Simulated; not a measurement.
Hf on the Si site in alpha quartz (start: the Si site; 72-site cell, 2×2×2 Γ-centred sampling), Si-rich (Δμ(Si) = 0.00 eV, Δμ(Hf) = -2.17 eV, bounded by HfSiO4 (I4_1/amd); only phases computed here count, gases as isolated molecules at 0 K). All values below come from PBE, PAW (plane waves to 420 eV). In charge state 0 (not spin-polarised) the formation energy is 1.32 eV; the strain around Hf reaches the edge of the cell, so a larger cell could shift this value. The crystal has 2.49 × 10^22 Si sites per cm³.

Task: Estimate the equilibrium concentration at 1100 K in the dilute limit, leaving out vibrational entropy and degeneracy. Keep alpha quartz as the host, though real quartz has turned into its beta form at this temperature.

Result: kT = 0.0948 eV; c = N exp(−E_f / kT) = 2.49 × 10^22 × exp(−13.9) ≈ 2 × 10^16 cm^-3. An error of 0.2 eV in E_f moves this by a factor of 8.
